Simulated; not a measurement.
Consider interstitial Li in rhombohedral LaAlO3, charge state +1. Method: PBE, PAW (plane waves to 420 eV).

120-site cell at the relaxed PBE lattice, the Γ point alone, smearing 0.01 eV, spin-restricted, no finite-size correction. Static, classical nuclei. Spin-orbit coupling is left out. The charge state is imposed; whether it is stable for some Fermi level was not computed. Sites that were not tried may lie lower.

Barriers: single points on a 2×2×2 k-point mesh shifted by half a step along c at the bands' geometries (they differ from the bands' own by up to 0.14 eV, and are uncertain by about as much).

The step: a concerted move, in which Li travels most; the atom moves 2.69 Å along (0.17, 0.33, -0.17) of the unit cell; the moving atom starts with neighbours 2 La at 2.34; 2 O at 1.86, 2 O at 1.91 Å and ends with 2 La at 2.34; 2 O at 1.86, 2 O at 1.91 Å.

Predict the migration barrier of this step from PBE, PAW.

0.51 eV, the same both ways. At the saddle the moving atom has neighbours La at 2.17; O at 1.62, 2 O at 1.99, 2 O at 2.12 Å. The check of the saddle point's order was inconclusive, and it lies on a symmetry element of the cell, where a band can be held.
